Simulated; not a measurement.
Start of a relaxation of (Si,Ge) alloy cell Ge7Si (hexagonal diamond (lonsdaleite) start), prepared with a machine-learned potential:

```
CELL_PARAMETERS angstrom
     -4.02771     0.00054    -6.66197
      4.02771     0.00054    -6.66197
      4.02771    -6.97456     0.00057
ATOMIC_POSITIONS crystal
  Ge 0.30011 0.63887 0.16125
  Ge 0.79776 0.13054 0.16721
  Ge 0.29926 0.63918 0.66965
  Ge 0.80883 0.12961 0.66965
  Ge 0.69851 0.36553 0.33275
  Ge 0.19828 0.86576 0.33275
  Ge 0.69755 0.36361 0.83394
  Si 0.20022 0.86619 0.83403
  Ge 0.87983 0.55835 0.33059
  Ge 0.38894 0.04924 0.33059
  Ge 0.88482 0.55163 0.83319
  Ge 0.38496 0.04676 0.83820
  Ge 0.11664 0.44862 0.16802
  Si 0.61292 0.94901 0.16391
  Ge 0.11782 0.44643 0.66713
  Ge 0.61356 0.95069 0.66713
```

Computed with PBE (plane waves to 420 eV, PAW). Scalar-relativistic, without spin–orbit coupling. Its k-point mesh 4×4×4, Fermi–Dirac width 0.01 eV.

Held fixed: nothing of the cell; free forces relaxed under 0.03 eV/Å.

What does it relax into, and how much energy is released?

The energy falls by 0.018 eV, and the end has space group Cm, which the start had and the run cannot lower.

```
CELL_PARAMETERS angstrom
     -4.02946     0.00049    -6.64511
      4.02946     0.00049    -6.64511
      4.02946    -6.97970     0.00051
ATOMIC_POSITIONS crystal
  Ge 0.30075 0.63895 0.16180
  Ge 0.79819 0.13162 0.16657
  Ge 0.30075 0.63879 0.66925
  Ge 0.80804 0.13150 0.66925
  Ge 0.69828 0.36461 0.33267
  Ge 0.19727 0.86561 0.33267
  Ge 0.69785 0.36344 0.83441
  Si 0.19909 0.86526 0.83383
  Ge 0.88206 0.55736 0.33076
  Ge 0.38812 0.05131 0.33076
  Ge 0.88493 0.55094 0.83400
  Ge 0.38570 0.04805 0.83765
  Ge 0.11526 0.44938 0.16587
  Si 0.61341 0.94746 0.16595
  Ge 0.11468 0.44832 0.66728
  Ge 0.61560 0.94740 0.66728
```
